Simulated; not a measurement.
A computed series for MoN: thickness series

Base system: MoN in the rock salt structure (space group Fm-3m, No. 225; a model cell, its experimental status unchecked).

```xyz
2
Lattice="0.0000 2.1679 2.1679 2.1679 0.0000 2.1679 2.1679 2.1679 0.0000" Properties=species:S:1:pos:R:3 pbc="T T T"
N      0.0000     0.0000     0.0000
Mo     2.1679     2.1679     2.1679
```

Cartesian axes are those of the cell as printed.

Free-standing slabs (2 atom(s) a layer) normal to the z axis with 15 Å of vacuum; in-plane cell held at bulk.

Calculations: PBE/PAW, scalar-relativistic without spin-orbit coupling.

Notes on the quantities. layer's space group: with vacuum.

```tsv
change	shortest interatomic distance	thickness between the outermost nuclei	layer's space group
base	4.097 bohr	–	–
1 layer	4.097 bohr	–	P4/mmm (No. 123)
2 layers	3.923 bohr	2.34 Å	P4/nmm (No. 129)
3 layers	3.838 bohr	4.68 Å	P4/mmm (No. 123)
4 layers	3.857 bohr	6.94 Å	P4/nmm (No. 129)
5 layers	3.808 bohr	9.16 Å	P4/mmm (No. 123)
6 layers	3.878 bohr	11.42 Å	P4/nmm (No. 129)
7 layers	3.817 bohr	14.27 Å	P4/mmm (No. 123)
```

Whether these cells are dynamically stable was not tested. All final runs are without spin polarisation. An odd electron count without spin: MoN. MoN has a high density of states at the Fermi level and may be magnetic at this level.
